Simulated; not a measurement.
Start of a relaxation of (ZnSe)7/(CdSe)1 wurtzite (10-10) superlattice on ZnSe (ZnSe held in this type, which need not be the stable form):

```xyz
32
Lattice="4.0478 0.0000 0.0000 0.0000 6.6466 0.0000 0.0000 0.0000 28.5368" Properties=species:S:1:pos:R:3 pbc="T T T"
Zn     0.0000     0.0000     0.0000
Se     0.0000     2.4991     0.0000
Zn     2.0239     3.3233     1.1684
Se     2.0239     5.8225     1.1684
Zn     2.0239     0.0000     3.5051
Se     2.0239     2.4991     3.5051
Zn     0.0000     3.3233     4.6735
Se     0.0000     5.8225     4.6735
Zn     0.0000     0.0000     7.0103
Se     0.0000     2.4991     7.0103
Zn     2.0239     3.3233     8.1787
Se     2.0239     5.8225     8.1787
Zn     2.0239     0.0000    10.5154
Se     2.0239     2.4991    10.5154
Zn     0.0000     3.3233    11.6838
Se     0.0000     5.8225    11.6838
Zn     0.0000     0.0000    14.0206
Se     0.0000     2.4991    14.0206
Zn     2.0239     3.3233    15.1890
Se     2.0239     5.8225    15.1890
Zn     2.0239     0.0000    17.5257
Se     2.0239     2.4991    17.5257
Zn     0.0000     3.3233    18.6941
Se     0.0000     5.8225    18.6941
Zn     0.0000     0.0000    21.0309
Se     0.0000     2.4991    21.0309
Zn     2.0239     3.3233    22.1993
Se     2.0239     5.8225    22.1993
Cd     2.0239     0.0000    24.7012
Se     2.0239     2.4991    24.7012
Cd     0.0000     3.3233    26.0348
Se     0.0000     5.8225    26.0348
```

Level of theory: PBE (plane waves to 420 eV, PAW). Spin–orbit coupling is left out. Its k-point mesh 6×4×1, Fermi–Dirac width 0.01 eV.

Held fixed: cell quantities a, b, angles; free forces relaxed under 0.02 eV/Å.

**Question.** What does it relax into, and how much energy is released?

**Answer.** The energy falls by 0.344 eV, and the end has space group Pmn2_1, which the start had and the run cannot lower.

```xyz
32
Lattice="4.0478 0.0000 0.0000 0.0000 6.6466 0.0000 0.0000 0.0000 28.6170" Properties=species:S:1:pos:R:3 pbc="T T T"
Zn     0.0000     0.0171     0.0494
Se     0.0000     2.4856     0.0445
Zn     2.0239     3.3243     1.2067
Se     2.0239     5.8075     1.1970
Zn     2.0239    -0.0056     3.5349
Se     2.0239     2.4823     3.5402
Zn     0.0000     3.3192     4.7077
Se     0.0000     5.8065     4.7044
Zn     0.0000    -0.0036     7.0408
Se     0.0000     2.4839     7.0438
Zn     2.0239     3.3202     8.2116
Se     2.0239     5.8076     8.2092
Zn     2.0239    -0.0028    10.5456
Se     2.0239     2.4847    10.5480
Zn     0.0000     3.3205    11.7161
Se     0.0000     5.8080    11.7137
Zn     0.0000    -0.0031    14.0501
Se     0.0000     2.4843    14.0525
Zn     2.0239     3.3197    15.2209
Se     2.0239     5.8072    15.2179
Zn     2.0239    -0.0041    17.5540
Se     2.0239     2.4832    17.5573
Zn     0.0000     3.3177    18.7268
Se     0.0000     5.8057    18.7215
Zn     0.0000     0.0010    21.0550
Se     0.0000     2.4841    21.0647
Zn     2.0239     3.3404    22.2123
Se     2.0239     5.8089    22.2172
Cd     2.0239    -0.0113    24.7552
Se     2.0239     2.6176    24.5773
Cd     0.0000     3.3120    26.1235
Se     0.0000     5.9409    26.3013
```
